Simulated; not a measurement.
PtS2 on GaS (PtS2 octahedral (1T); facing atoms over hollows or bridges; layers strained to one cell), space group P3m1.

The geometry comes from a PBE+D3(BJ) relaxation.

```yaml
crystal:
  lattice:
    - [3.59134, 0.00000, 0.00000]
    - [-1.79567, 3.11019, 0.00000]
    - [0.00000, 0.00000, 28.20000]
  atoms:
    - { symbol: S, position: [0.66667, 0.33333, 0.32258] }
    - { symbol: Ga, position: [0.33333, 0.66667, 0.36131] }
    - { symbol: Ga, position: [0.33333, 0.66667, 0.44818] }
    - { symbol: S, position: [0.66667, 0.33333, 0.48672] }
    - { symbol: S, position: [0.00000, 0.00000, 0.58994] }
    - { symbol: Pt, position: [0.66667, 0.33333, 0.63277] }
    - { symbol: S, position: [0.33333, 0.66667, 0.67586] }
```

Level of theory: HSE06 (plane waves to 420 eV, PAW). No spin–orbit coupling. Its k-point mesh 9×9×1, Fermi–Dirac width 0.01 eV. HSE06 ran on meshes of its own (9×9×1); its edges and gaps are taken over the mesh and over extra points off it, mostly where PBE has its edges. A dipole correction is on.

Problem. List the levels next to the gap at (0.000, 0.111, 0.000) of this cell's own (folded) zone, from the top of the valence band (the table ends after a fixed count of bands, which can cut a degenerate set).

Solution. 
```
band  E − E_v (eV)
----  ------------
v4          -0.974
v3          -0.739
v2          -0.707
v1           0.000
c1           2.830
c2           3.374
c3           3.914
c4           4.783
```
